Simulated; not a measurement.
A structure of wurtzite CdSe, (0001) cell, strained to CdSe -3.0% (held in plane at the lattice of CdSe strained by -3 %) off equilibrium:

```xyz
4
Lattice="4.2513 0.0000 0.0000 -2.1257 3.6817 0.0000 0.0000 0.0000 7.3051" Properties=species:S:1:pos:R:3 pbc="T T T"
Cd     0.0000     2.4545     0.0000
Se     0.0000     2.4545     2.7467
Cd     2.1257     1.2272     3.6526
Se     2.1257     1.2272     6.3993
```

Calculation: PBE (plane waves to 420 eV, PAW). No spin–orbit coupling. Its k-point mesh 9×9×4, Fermi–Dirac width 0.01 eV.

Task: What forces act on the atoms (eV/Å, in the order given), and what is the pressure?

Result: 
```json
[
 {"atom": "Cd1", "Fx": "0.000", "Fy": "0.000", "Fz": "0.321"},
 {"atom": "Se2", "Fx": "0.000", "Fy": "0.000", "Fz": "-0.321"},
 {"atom": "Cd3", "Fx": "0.000", "Fy": "0.000", "Fz": "0.321"},
 {"atom": "Se4", "Fx": "0.000", "Fy": "0.000", "Fz": "-0.321"}
]
```

Pressure: 2.20 GPa.
